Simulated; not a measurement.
Start from BeTe in the zinc blende structure (space group F-43m, No. 216).

```xyz
2
Lattice="0.0000 2.8318 2.8318 2.8318 0.0000 2.8318 2.8318 2.8318 0.0000" Properties=species:S:1:pos:R:3 pbc="T T T"
Be     0.0000     0.0000     0.0000
Te     1.4159     1.4159     1.4159
```

Cartesian axes are those of the cell as printed.

Calculations: PBE, no spin-orbit coupling.

For the base:

Valley order: X along ⟨100⟩ 2.03 eV; L along ⟨111⟩ 3.04 eV

Now apply this change: the cell is compressed by 0.50 % along z with no lateral relaxation; the atoms relax in the strained cell.

**Question.** Estimate the effect on the stress, valley order and hole mass.

**Answer.** The stress (xx, yy, zz, yz, xz, xy; compression positive) is (0.19, 0.19, 0.49, 0.00, 0.00, 0.00) GPa; the valley order (the lowest conduction-band minima on the path, energy above the VBM, named in the base's zone) becomes X along [001] 1.98 eV; X along [100] 2.01 eV; L along [1-11] 3.04 eV (base: X along ⟨100⟩ 2.03 eV; L along ⟨111⟩ 3.04 eV); the hole mass amounts to 0.20 mₑ along z, 0.35 mₑ across (at Γ).

Spin-orbit coupling, missing from the scalar runs, can matter with Te. The levels and masses belong to the bands next to the band gap. Masses are band curvatures over ±0.01 Å⁻¹ around the edge. Whether these cells are dynamically stable was not tested.
